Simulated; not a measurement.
What Cs → La does to CsGeI3

The parent structure is CsGeI3 (space group R3m, No. 160; a = 8.447 Å, c = 10.844 Å (hexagonal axes)).

The change: every Cs is replaced by La; the structure is relaxed again.

Calculations: r2SCAN, scalar-relativistic without spin-orbit coupling. Settings: 8×8×8 k-points, 0.05 eV Fermi–Dirac smearing, for the changed cell.

```json
[
 {"quantity": "volume per atom", "base": "44.67 Å³", "changed": "51.72 Å³", "shift": "+7.05 Å³"},
 {"quantity": "density", "base": "4.36 g/cm³", "changed": "3.80 g/cm³", "shift": "-0.56 g/cm³"},
 {"quantity": "lattice parameter a", "base": "8.447 Å", "changed": "9.215 Å", "shift": "+0.768 Å"},
 {"quantity": "c/a ratio", "base": "1.284", "changed": "1.145", "shift": "-0.139"},
 {"quantity": "space group", "base": "R3m (No. 160)", "changed": "R3m (No. 160)", "shift": "–"},
 {"quantity": "band gap", "base": "1.16 eV", "changed": "zero", "shift": "–"}
]
```

Final structure:

```
CELL_PARAMETERS angstrom
      4.60756     2.66018     3.51648
     -4.60756     2.66018     3.51648
      0.00000    -5.32036     3.51648
ATOMIC_POSITIONS crystal
  La 0.72592 0.72592 0.72592
  Ge 0.44939 0.44939 0.44939
  I  0.43819 0.97230 0.43819
  I  0.97230 0.43819 0.43819
  I  0.43819 0.43819 0.97230
```

Cost of the whole job for the changed cell (relaxation, final SCF and bands): very roughly 17 core-minutes.

With I present, leaving out spin-orbit coupling can change the band edges. Whether these cells are dynamically stable was not tested. As relaxed here, LaGeI3 is a hypothetical phase, not in the database extracts checked. It started in R3m and kept that space group, but not the parent's perovskite-like bonding: La moved off the Cs site to sit 2.92 Å from Ge and 3.07 Å from three I. The shifts therefore compare two different atomic arrangements, not one framework with a larger or smaller cation. The base started in Cm and relaxed to R3m at this level. All final runs are without spin polarisation.
